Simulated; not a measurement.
A bare Ru wire along [11-20], 9 atoms a period, stretched and compressed along its axis from its relaxed period of 2.642 Å, atoms relaxed at each length.

The numbers are results of PBE (plane waves to 420 eV, PAW), not measurements. Mesh 1×1×24. No spin polarisation, so a magnetic state wasn't tested. It repeats along c; a and b span vacuum. An idealised model, cut from the bulk lattice. Symmetry and one short period hold its shape; lower forms weren't sought. Buckling under compression is shut out by symmetry and the short period. Energies are free energies at a Fermi–Dirac width of 0.05 eV, from the unstrained cell.

```tsv
strain (%)	energy (meV a period)	axial force (nN)
-3.0	+189	-8.13
-1.5	+44	-3.71
0.0	0	+0.02
+1.5	+39	+3.06
+3.0	+148	+5.70
+6.0	+544	+10.06
```

The slope of the force at zero strain is 230 nN.
